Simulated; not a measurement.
Start of a relaxation of Co-slab on WSe2 (a run towards one local minimum of the spacing) (WSe2 trigonal-prismatic (1H); the planes next to the gap being Se below and Co above; layers strained to one cell; started ferromagnetic):

```
CELL_PARAMETERS angstrom
      6.57095     0.00000     0.00000
     -3.28548     5.69061     0.00000
      0.00000     0.00000    30.24500
ATOMIC_POSITIONS crystal
  Se 0.33333 0.16667 0.29757
  Se 0.33333 0.66667 0.29757
  Se 0.83333 0.16667 0.29757
  Se 0.83333 0.66667 0.29757
  W  0.16667 0.33333 0.35312
  W  0.16667 0.83333 0.35312
  W  0.66667 0.33333 0.35312
  W  0.66667 0.83333 0.35312
  Se 0.33333 0.16667 0.40866
  Se 0.33333 0.66667 0.40866
  Se 0.83333 0.16667 0.40866
  Se 0.83333 0.66667 0.40866
  Co 0.14286 0.71429 0.50455
  Co 0.00000 0.00000 0.50455
  Co 0.28571 0.42857 0.50455
  Co 0.57143 0.85714 0.50455
  Co 0.42857 0.14286 0.50455
  Co 0.71429 0.57143 0.50455
  Co 0.85714 0.28571 0.50455
  Co 0.19048 0.95238 0.57051
  Co 0.04762 0.23810 0.57051
  Co 0.33333 0.66667 0.57051
  Co 0.61905 0.09524 0.57051
  Co 0.47619 0.38095 0.57051
  Co 0.76191 0.80952 0.57051
  Co 0.90476 0.52381 0.57051
  Co 0.14286 0.71429 0.63647
  Co 0.00000 0.00000 0.63647
  Co 0.28571 0.42857 0.63647
  Co 0.57143 0.85714 0.63647
  Co 0.42857 0.14286 0.63647
  Co 0.71429 0.57143 0.63647
  Co 0.85714 0.28571 0.63647
  Co 0.19048 0.95238 0.70243
  Co 0.04762 0.23810 0.70243
  Co 0.33333 0.66667 0.70243
  Co 0.61905 0.09524 0.70243
  Co 0.47619 0.38095 0.70243
  Co 0.76191 0.80952 0.70243
  Co 0.90476 0.52381 0.70243
```
Starting moments (μB, in the order of the record's atoms Se Se Se Se W W W W Se Se Se Se Co Co Co Co Co Co Co Co Co Co Co Co Co Co Co Co Co Co Co Co Co Co Co Co Co Co Co Co): 0.0 0.0 0.0 0.0 0.0 0.0 0.0 0.0 0.0 0.0 0.0 0.0 1.7 1.7 1.7 1.7 1.7 1.7 1.7 1.7 1.7 1.7 1.7 1.7 1.7 1.7 1.7 1.7 1.7 1.7 1.7 1.7 1.7 1.7 1.7 1.7 1.7 1.7 1.7 1.7.

All values below come from PBE+D3(BJ) (plane waves to 420 eV, PAW). No spin–orbit coupling. Its k-point mesh 6×6×1, Fermi–Dirac width 0.05 eV. A dipole correction is on.

Held fixed: the whole cell; x and y of atoms 27, 28, 29, 30, 31, 32, 33, 34, 35, 36, 37, 38, 39, 40 are held; free forces relaxed under 0.02 eV/Å.

**Question.** What does it relax into, and how much energy is released?

**Answer.** The energy falls by 1.009 eV, and the end has space group P3, which the start had and the run cannot lower; the largest move of an atom within the cell is 0.451 Å (Se10).

```
CELL_PARAMETERS angstrom
      6.57095     0.00000     0.00000
     -3.28548     5.69061     0.00000
      0.00000     0.00000    30.24500
ATOMIC_POSITIONS crystal
  Se 0.33123 0.16364 0.31032
  Se 0.33333 0.66667 0.31065
  Se 0.83636 0.16759 0.31032
  Se 0.83241 0.66877 0.31032
  W  0.16941 0.33423 0.36631
  W  0.16482 0.83059 0.36631
  W  0.66667 0.33333 0.36512
  W  0.66577 0.83518 0.36631
  Se 0.33691 0.16393 0.42206
  Se 0.33333 0.66667 0.42357
  Se 0.83607 0.17299 0.42206
  Se 0.82701 0.66309 0.42206
  Co 0.14384 0.70963 0.50065
  Co 0.00000 0.00000 0.50144
  Co 0.29037 0.43421 0.50065
  Co 0.56579 0.85616 0.50065
  Co 0.42267 0.14358 0.49911
  Co 0.72091 0.57733 0.49911
  Co 0.85642 0.27909 0.49911
  Co 0.19112 0.95213 0.56417
  Co 0.04787 0.23899 0.56417
  Co 0.33333 0.66667 0.56453
  Co 0.61834 0.09646 0.56360
  Co 0.47812 0.38166 0.56360
  Co 0.76101 0.80888 0.56417
  Co 0.90354 0.52188 0.56360
  Co 0.14286 0.71429 0.63161
  Co 0.00000 0.00000 0.63133
  Co 0.28571 0.42857 0.63161
  Co 0.57143 0.85714 0.63161
  Co 0.42857 0.14286 0.63156
  Co 0.71429 0.57143 0.63156
  Co 0.85714 0.28571 0.63156
  Co 0.19048 0.95238 0.69571
  Co 0.04762 0.23810 0.69571
  Co 0.33333 0.66667 0.69587
  Co 0.61905 0.09524 0.69574
  Co 0.47619 0.38095 0.69574
  Co 0.76190 0.80952 0.69571
  Co 0.90476 0.52381 0.69574
```
Starting moments (μB, in the order of the record's atoms Se Se Se Se W W W W Se Se Se Se Co Co Co Co Co Co Co Co Co Co Co Co Co Co Co Co Co Co Co Co Co Co Co Co Co Co Co Co): 0.0 0.0 0.0 0.0 0.0 0.0 0.0 0.0 0.0 0.0 0.0 0.0 1.7 1.7 1.7 1.7 1.7 1.7 1.7 1.7 1.7 1.7 1.7 1.7 1.7 1.7 1.7 1.7 1.7 1.7 1.7 1.7 1.7 1.7 1.7 1.7 1.7 1.7 1.7 1.7.
